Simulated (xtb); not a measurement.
xtb 6.7.1, GFN1-xTB: Hf(OEt)2(MeCp)2 (CC[O][Hf+2][O]CC.C[c-]1cccc1.C[c-]1cccc1), 43 atoms. The geometry is a generated start, not checked to be a minimum at this level.

```json
{
 "run_flags": "--grad",
 "method": "GFN1-xTB",
 "--acc": "1 (default)",
 "--etemp (K)": "300 (default)",
 "basis_functions": "130",
 "valence_electrons": "104"
}
```

Charge 0 and multiplicity 1 are set for this test and not shown to be the ground state.

One run each on 1 thread. Values of broydamp tried: 0.02, 0.05, 0.1, 0.2, 0.4 (default), 0.6, 0.8, 1.

### Question
Predict the course of the SCC iterations along this series.

### Answer
Fewest SCC iterations, within one of each other: 0.1 with 15, 0.2 with 14, 0.4 (default) with 14, 0.6 with 15. The count rises to 26 at 0.02. All converge to one solution.

```
broydamp       SCC iterations            end
-------------  --------------  -------------
0.02                       26  same solution
0.05                       21  same solution
0.1                        15  same solution
0.2                        14  same solution
0.4 (default)              14  same solution
0.6                        15  same solution
0.8                        16  same solution
1                          18  same solution
```
